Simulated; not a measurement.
Functionals compared on SiH3 on the 1x1 (110) surface of bcc W, one in a 2x2 cell, started at the site 'bridge W-W (span 2.8 Å)', in the program (plane waves, PAW). The structure was relaxed with PBE; the other rows are single points on it, each with its references at the same level. Cutoff 420 eV (500 eV for r2SCAN).

Model: 20-atom slab, 6.6 Å thick at the start under the adsorbate (thin: gaps and levels are the slab's own), 6x6x1 mesh, Fermi-Dirac 0.1 eV, dipole correction, 8 atoms held, the rest relaxed; no symmetry held; no spin, no spin-orbit, no U, no dispersion correction. At the end it is bonded to 3 W. In PBE it is, or lies within 0.03 eV of, the lowest of the starts that converged. These notes are the PBE run's. Adsorption energies are against SiH4(g) − ½ H2(g). A negative adsorption energy means that the adsorbate is more stable on the surface than in its reference.

| functional | adsorption energy (eV) | work function of the top face (eV) | change of the work function (eV) | rough cost of the single point |
|---|---|---|---|---|
| PBE | -2.32 | 4.30 | -0.52 | – |
| RPBE | -1.94 | 4.22 | -0.46 | very roughly 3 core-minutes |
| r2SCAN | -2.55 | 4.34 | -0.55 | about 6 core-minutes (a rough figure) |

The program is a code for electronic structure.
